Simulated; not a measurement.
Starting structure for a slab of composition Sb (8 atoms a cell, 13.0 Å from the lowest to the highest atom), built from the crystal Sb of space group 166, at the in-plane lattice given.

```
CELL_PARAMETERS angstrom
      4.35413     0.00000     0.00000
     -2.17706     3.77079     0.00000
      0.00000     0.00000    45.50000
ATOMIC_POSITIONS crystal
  Sb 0.00000 0.00000 0.17582
  Sb 0.66667 0.33333 0.37704
  Sb 0.66667 0.33333 0.26000
  Sb 0.33333 0.66667 0.20869
  Sb 0.33333 0.66667 0.34417
  Sb 0.00000 0.00000 0.29286
  Sb 0.00000 0.00000 0.42834
  Sb 0.33333 0.66667 0.46121
```

The numbers are results of PBE with D3(BJ) dispersion (plane waves to 420 eV, PAW), not measurements.

Slab: 8 atoms; k 9x9x1, smearing 0.1 eV, dipole-corrected; all atoms relaxed; held to the start's symmetry, so lower structures may exist; no spin, no spin-orbit, no U.

### Question
Relax this start: what structure results, and what is the energy change?

### Answer
the energy falls by 0.045 eV. Largest moves (Å, atoms counted from 1):

```json
[
 {"atom": "Sb4", "Δx": "0.00", "Δy": "0.00", "Δz": "0.22"},
 {"atom": "Sb7", "Δx": "0.00", "Δy": "0.00", "Δz": "-0.22"},
 {"atom": "Sb8", "Δx": "0.00", "Δy": "0.00", "Δz": "-0.19"},
 {"atom": "Sb1", "Δx": "0.00", "Δy": "0.00", "Δz": "0.19"},
 {"atom": "Sb6", "Δx": "0.00", "Δy": "0.00", "Δz": "0.09"},
 {"atom": "Sb5", "Δx": "0.00", "Δy": "0.00", "Δz": "-0.09"},
 {"atom": "Sb2", "Δx": "0.00", "Δy": "0.00", "Δz": "-0.08"},
 {"atom": "Sb3", "Δx": "0.00", "Δy": "0.00", "Δz": "0.08"}
]
```

Path of the relaxation:

| step | E − E_final (eV) | largest force component (eV/Å) |
|---|---|---|
| 1 | 0.045 | 0.272 |
| 2 | 0.006 | 0.186 |
| 3 | 0.002 | 0.077 |
| 4 | 0.000 | 0.010 |
| 5 | 0.000 | 0.010 |
